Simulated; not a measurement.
Cl on the 1x1 (100) surface of rock-salt LiF (cut with top plane F + Li), one in a 2x2 cell, energies for each (33.1 Å²). Energies are against ½ Cl2(g), without zero-point or thermal terms; each row is named by its start.

Host crystal: rock-salt LiF, with a band gap (PBE, scalar-relativistic without spin-orbit coupling).

Level of theory: PBE (plane waves to 420 eV, PAW).

Slab: 33 atoms, 6.1 Å thick at the start under the adsorbate (thin: gaps and levels are the slab's own); k 4x4x1, smearing 0.01 eV, dipole-corrected; 16 atoms held, the rest relaxed; each run with such symmetry as its start has; spin-polarised, no spin-orbit, no U, no dispersion correction.

A negative adsorption energy means that the adsorbate is more stable on the surface than in its reference. Starts that drift may end in the same place. Heights count from the host atoms within 0.3 Å of the top one. "Bonded to" goes by distance alone, and says nothing of how strongly the adsorbate is held. Moments of ungapped slabs depend on the mesh.

```csv
starting site,E_ads (eV),height (Å),nearest host atom (Å),bonded to,change of the vacuum step (eV),lateral drift (Å),moment (μB)
top F,1.06,2.38,F 2.37,none within bonding distance,1.10,0.0,1.0
top Li,?,2.67,Li 2.64,Li,0.58,0.0,1.0
hollow F-F-Li-Li,?,2.46,F 2.83,2 Li,0.82,0.0,1.0
bridge F-Li (span 2.0 Å),1.06,2.36,F 2.37,none within bonding distance,1.04,0.7,1.0
```

Problem. What belongs in the gaps?

Solution. 
- top Li, E_ads (eV): 1.40
- hollow F-F-Li-Li, E_ads (eV): 1.26
